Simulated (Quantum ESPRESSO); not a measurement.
## Worked example: self-consistent single point of CdI2 (P-3m1, 15 atoms in the cell) in Quantum ESPRESSO

Method of the run: PBE, GBRV 1.5 ultrasoft (PBE) pseudopotentials (plane waves; Quantum ESPRESSO).

Input as run:

```fortran
&control
    calculation = 'scf'
    prefix = 'CdI2'
    outdir = './work'
    pseudo_dir = './'
    tprnfor = .true.
    tstress = .true.
/
&system
    ibrav = 4
    celldm(1) = 8.0246390890
    celldm(3) = 8.479791356372
    nat = 15
    ntyp = 2
    ecutwfc = 40
    ecutrho = 200
    occupations = 'fixed'
    nbnd = 69
/
&electrons
    conv_thr = 1e-10
    mixing_beta = 0.3
/
ATOMIC_SPECIES
Cd   112.4140  cd_pbe_v1.uspp.F.UPF
I    126.9045  i_pbe_v1.uspp.F.UPF
ATOMIC_POSITIONS angstrom
Cd    2.1232280658    1.2258462953   28.8126509593
Cd    0.0000000000    2.4516925907    7.1964110407
Cd    0.0000000000    0.0000000000   14.4057853437
Cd    0.0000000000    0.0000000000   21.6032766563
Cd    0.0000000000    0.0000000000    0.0000000000
I     2.1232280658    1.2258462953   34.3051131862
I     0.0000000000    2.4516925907    1.7039488138
I     2.1232280658    1.2258462953    5.4935424987
I     0.0000000000    2.4516925907   30.5155195013
I     0.0000000000    2.4516925907   16.1072135232
I     2.1232280658    1.2258462953   19.9018484768
I     2.1232280658    1.2258462953   12.6996759862
I     0.0000000000    2.4516925907   23.3093860138
I     0.0000000000    0.0000000000   27.1076218736
I     0.0000000000    0.0000000000    8.9014401264
K_POINTS automatic
7 7 1  0 0 0
```

Log, with long lists cut:

```
     G-vector sticks info
     --------------------
     sticks:   dense  smooth     PW     G-vecs:    dense   smooth      PW
     Sum         889     703    199               181123   129411   20025

     bravais-lattice index     =            4
     lattice parameter (alat)  =       8.0246  a.u.
     unit-cell volume          =    3794.8300 (a.u.)^3
     number of atoms/cell      =           15
     number of atomic types    =            2
     number of electrons       =       130.00
     number of Kohn-Sham states=           69
     kinetic-energy cutoff     =      40.0000  Ry
     charge density cutoff     =     200.0000  Ry
     scf convergence threshold =      1.0E-10
     mixing beta               =       0.3000
     number of iterations used =            8  plain     mixing
     Exchange-correlation= SLA  PW   PBE  PBE
                           (   1   4   3   4   0   0   0)

     crystal axes: (cart. coord. in units of alat)
               a(1) = (   1.000000   0.000000   0.000000 )
               a(2) = (  -0.500000   0.866025   0.000000 )
               a(3) = (   0.000000   0.000000   8.479791 )

     reciprocal axes: (cart. coord. in units 2 pi/alat)
               b(1) = (  1.000000  0.577350 -0.000000 )
               b(2) = (  0.000000  1.154701  0.000000 )
               b(3) = (  0.000000 -0.000000  0.117927 )

     ./cd_pbe_v1.uspp.F.UPF
     Pseudo is Ultrasoft + core correction, Zval = 12.0
     Using radial grid of  889 points,  6 beta functions with:
     Q(r) pseudized with  6 coefficients,  rinner =    1.000   1.000   1.000
                                                       1.000   1.000

     ./i_pbe_v1.uspp.F.UPF
     Pseudo is Ultrasoft + core correction, Zval =  7.0
     Using radial grid of  893 points,  6 beta functions with:
     Q(r) pseudized with  8 coefficients,  rinner =    1.500   1.500   1.500
                                                       1.500   1.500

   [... lines left out ...]
        13        I      tau(  13) = (   0.0000000   0.5773503   5.4891385  )
        14        I      tau(  14) = (   0.0000000   0.0000000   6.3835869  )
        15        I      tau(  15) = (   0.0000000   0.0000000   2.0962044  )

     number of k points=     8
                       cart. coord. in units 2pi/alat
        k(    1) = (   0.0000000   0.0000000   0.0000000), wk =   0.0408163
        k(    2) = (   0.0000000   0.1649572   0.0000000), wk =   0.2448980
        k(    3) = (   0.0000000   0.3299144   0.0000000), wk =   0.2448980
        k(    4) = (   0.0000000   0.4948717   0.0000000), wk =   0.2448980
        k(    5) = (   0.1428571   0.2474358   0.0000000), wk =   0.2448980
        k(    6) = (   0.1428571   0.4123930   0.0000000), wk =   0.4897959
        k(    7) = (   0.1428571   0.5773503   0.0000000), wk =   0.2448980
        k(    8) = (   0.2857143   0.4948717   0.0000000), wk =   0.2448980

     Dense  grid:   181123 G-vectors     FFT dimensions: (  40,  40, 320)

     Smooth grid:   129411 G-vectors     FFT dimensions: (  36,  36, 288)

     Initial potential from superposition of free atoms

     starting charge     127.4987, renormalised to     130.0000

     negative rho (up, down):  1.076E-01 0.000E+00
     Self-consistent Calculation

     iteration #  1     ecut=    40.00 Ry     beta= 0.30
     Davidson diagonalization with overlap
     ethr =  1.00E-02,  avg # of iterations =  2.0

     Threshold (ethr) on eigenvalues was too large:
     Diagonalizing with lowered threshold

     Davidson diagonalization with overlap
     ethr =  8.79E-05,  avg # of iterations =  2.2

     negative rho (up, down):  1.069E-01 0.000E+00

     total energy              =   -1230.75502324 Ry
     estimated scf accuracy    <       0.13392724 Ry

     iteration #  2     ecut=    40.00 Ry     beta= 0.30
     Davidson diagonalization with overlap
     ethr =  1.03E-04,  avg # of iterations =  2.0

     negative rho (up, down):  1.069E-01 0.000E+00

     total energy              =   -1230.75927848 Ry
     estimated scf accuracy    <       0.03349761 Ry

     iteration #  3     ecut=    40.00 Ry     beta= 0.30
     Davidson diagonalization with overlap
     ethr =  2.58E-05,  avg # of iterations =  2.0

     negative rho (up, down):  1.074E-01 0.000E+00

     total energy              =   -1230.76437814 Ry
     estimated scf accuracy    <       0.00588011 Ry

   [... 8 blocks of this kind left out ...]

     iteration # 12     ecut=    40.00 Ry     beta= 0.30
     Davidson diagonalization with overlap
     ethr =  1.85E-11,  avg # of iterations =  2.0

     negative rho (up, down):  1.078E-01 0.000E+00

     total energy              =   -1230.76503896 Ry
     estimated scf accuracy    <          3.5E-10 Ry

     iteration # 13     ecut=    40.00 Ry     beta= 0.30
     Davidson diagonalization with overlap
     ethr =  2.66E-13,  avg # of iterations =  6.2

     negative rho (up, down):  1.078E-01 0.000E+00
     End of self-consistent calculation

          k = 0.0000 0.0000 0.0000 ( 15929 PWs)   bands (ev):

    -8.5023  -8.4767  -8.4742  -8.4254  -8.4219  -7.9809  -7.9786  -7.9137
    -7.9114  -7.8760  -3.9908  -3.9908  -3.9907  -3.9907  -3.9859  -3.9859
    -3.9859  -3.9859  -3.9855  -3.9855  -3.8679  -3.8648  -3.8628  -3.8600
    -3.8578  -3.7871  -3.7871  -3.7870  -3.7870  -3.7821  -3.7821  -3.7821
    -3.7821  -3.7818  -3.7818  -0.0277   0.1118   0.1161   0.4101   0.4125
     2.2787   2.2788   2.8612   2.8615   3.1783   3.1783   3.1805   3.1805
     3.2138   3.2138   3.2149   3.2149   3.2321   3.2421   3.2421   3.4755
     3.4755   3.5054   3.5054   3.5056   3.5056   3.5430   3.5430   3.5462
     3.5462   6.0936   6.4410   6.4429   6.9472

          k = 0.0000 0.1650 0.0000 ( 16130 PWs)   bands (ev):

    -8.4050  -8.3810  -8.3784  -8.3323  -8.3288  -7.9523  -7.9499  -7.8915
    -7.8891  -7.8577  -3.9761  -3.9759  -3.9712  -3.9711  -3.9707  -3.9498
    -3.9469  -3.9442  -3.9423  -3.9397  -3.8476  -3.8452  -3.8426  -3.8406
    -3.8388  -3.7922  -3.7918  -3.7872  -3.7871  -3.7867  -3.7842  -3.7842
    -3.7793  -3.7793  -3.7790   0.0416   0.1504   0.1558   0.3664   0.3698
     2.2161   2.2404   2.3478   2.3986   2.4516   2.5742   2.6304   2.8263
     2.8519   2.9025   2.9200   2.9367   2.9630   2.9697   2.9800   2.9830
     3.0114   3.1276   3.1608   3.3002   3.4619   3.4775   3.5177   3.5387
     3.5606   6.7263   6.8686   6.8919   7.0843

   [... 6 blocks of this kind left out ...]

     highest occupied, lowest unoccupied level (ev):     3.5606    5.9925

!    total energy              =   -1230.76503897 Ry
     estimated scf accuracy    <          4.3E-11 Ry

     The total energy is the sum of the following terms:
     one-electron contribution =    -349.58269071 Ry
     hartree contribution      =     255.45774348 Ry
     xc contribution           =    -681.17446381 Ry
     ewald contribution        =    -455.46562794 Ry

     convergence has been achieved in  13 iterations

     negative rho (up, down):  1.078E-01 0.000E+00

     Forces acting on atoms (cartesian axes, Ry/au):

   [... lines left out ...]
     atom    4 type  1   force =     0.00000000    0.00000000    0.00059097
     atom    5 type  1   force =     0.00000000    0.00000000    0.00000000
     atom    6 type  2   force =     0.00000000   -0.00000000   -0.00921466
     atom    7 type  2   force =    -0.00000000   -0.00000000    0.00921466
     atom    8 type  2   force =     0.00000000   -0.00000000   -0.00931567
     atom    9 type  2   force =     0.00000000   -0.00000000    0.00931567
     atom   10 type  2   force =    -0.00000000   -0.00000000    0.00952263
     atom   11 type  2   force =     0.00000000    0.00000000   -0.00952263
     atom   12 type  2   force =     0.00000000    0.00000000   -0.00894964
     atom   13 type  2   force =     0.00000000    0.00000000    0.00894964
     atom   14 type  2   force =     0.00000000   -0.00000000   -0.00910068
     atom   15 type  2   force =     0.00000000   -0.00000000    0.00910068

     Total force =     0.029179     Total SCF correction =     0.000017

     negative rho (up, down):  1.078E-01 0.000E+00
          total   stress  (Ry/bohr**3)                   (kbar)     P=       16.40
   0.00011679   0.00000000   0.00000000           17.18        0.00        0.00
   0.00000000   0.00011679  -0.00000000            0.00       17.18       -0.00
   0.00000000  -0.00000000   0.00010097            0.00       -0.00       14.85

   JOB DONE.
```

The run converged in 13 iterations.

The starting cell comes from a database of computed structures (which also holds hypothetical and non-ambient phases and stackings), without a prior relaxation at this level. Its lattice was rescaled by a random factor within 2.5 % of one. Spin-orbit coupling is off.

Cost on one core of a shared machine: roughly 4 min.
